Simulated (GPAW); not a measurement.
## σyy against uniaxial strain in zinc-blende BAs (space group 216): C12 (GPAW, PBEsol)

```xyz
2
Lattice="0.0000 2.3875 2.3875 2.3517 0.0000 2.3875 2.3517 2.3875 0.0000" Properties=species:S:1:pos:R:3 pbc="T T T"
B      0.0000     0.0000     0.0000
As     3.5275     3.5813     3.5813
```

Method: PBEsol, GPAW PAW datasets PBEsol (made by gpaw-setup) (plane waves; GPAW). Settings: mode = pw; ecut = 1040 eV; xc = PBEsol; kpts = 14 14 14; mesh shift (steps) = 0 0 0; occupations.name = fermi-dirac; occupations.width = 0.01 eV; nbands = -8; convergence.density = 1e-06 e/electron; convergence.energy = 1e-06 eV/electron; convergence.bands = -6; symmetry.symmorphic = false; symmetry.tolerance = 0.0005; maxiter = 150. The cell above is the first row's. The rows stretch one cube axis (x) by the strain ε and hold the other two. Stress is positive in tension. In all rows fractional positions and the k mesh are held.

```
ε (%)  σyy (GPa)
-----  ---------
-1.5           ?
-1.0       -0.73
-0.5       -0.34
0.0         0.04
0.5         0.39
1.0         0.73
1.5         1.05
2.0         1.36
```

The 7 complete rows are fitted with a parabola, σyy against ε. Least squares gives σyy = 0.035 + 0.7300·ε - 0.0343·ε². Residuals (row less fit): -0.001, -0.001, 0.005, -0.001, -0.001, -0.003, 0.002; standard error 0.003 (degrees of freedom: 4). The slope at ε = 0, 0.7300 GPa per cent, gives C12 ≈ 100 × 0.7300 = 73 GPa, for the static lattice.

Task: Estimate the missing σyy (ε = -1.5); what did the run itself give?

Result: σyy = 0.035 + 0.7300 × (-1.5) - 0.0343 × (-1.5)² = -1.137 GPa. The calculation gives -1.14 GPa, which the fit meets to the printed digits. The row lies outside the fitted rows, so this is an extrapolation. From the scatter of the fitted rows alone, a prediction at this place has a standard error of 0.006 GPa, so the miss is 0.5 times that.

Carrying the step between the two nearest rows on in a straight line would have given -1.12, off by 0.02; series whose last step already gives the withheld value aren't shown. The reference cell has the volume at which an earlier scan in this program and functional put its minimum by a fit. The runs keep the symmetry of the cell, so they don't test it for distortions. The unstrained cell stands at a pressure of -0.04 GPa, and the constants belong to that pressure. By symmetry this strain leaves no force on the atoms; the largest in the rows is 0.000 eV/Å. Cutoffs and mesh are single choices, not tested for convergence of this quantity. Series with a scatter that would blur these digits, or in which a gap closes, are not shown. Strain series were run only where this level's volume lies within 10 % of a first guess from the measured size.
